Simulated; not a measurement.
# LiNbO3 with two functionals, Zr on a Nb site

Consider a 10-atom supercell of LiNbO₃ (space group R3c, No. 161; a = 5.190 Å, c = 14.016 Å (hexagonal axes)) at its relaxed geometry.

(Cell as relaxed with PBE.)

Levels (PAW, earlier PAW set): PBE (420 eV, scalar-relativistic without spin-orbit coupling); r2SCAN (500 eV, no SOC).

Each level relaxes its own structure.

The change: a neutral Zr on a Nb site, atoms relaxed at fixed cell, starting from a slightly rattled geometry.

```csv
quantity,PBE,r2SCAN
largest displacement of a host atom from its site in the perfect cell,0.13 Å,___
pressure,4.6 GPa,___
```

Question: Given the PBE results, estimate those of r2SCAN.

Answer: 
- largest displacement of a host atom from its site in the perfect cell, r2SCAN: 0.28 Å
- pressure, r2SCAN: 6.4 GPa

PBE's largest displacement of a host atom from its site in the perfect cell lies 0.15 Å below r2SCAN's; PBE's pressure lies 1.74 GPa below r2SCAN's. The two levels end in different structures: PBE keeps the threefold axis (R3), while r2SCAN loses all symmetry (P1) and carries a moment of 1 µB per cell, with almost none of it on the metal atoms. Zr has one valence electron fewer than Nb, so the neutral cell holds a hole. The displacements thus compare two different states, not one distortion seen by two functionals. Neither level is exact; r2SCAN is the comparison here, not a measurement.

Other magnetic orders, which the real material may have, were not ruled out. In so small a cell the defect repeats every few ångströms: this is an ordered compound, not a dilute defect. A case with no gap was solved on a k-mesh chosen for an insulator, which is coarse for it. No Hubbard U is applied, and correlation can decide whether such a compound is a metal.
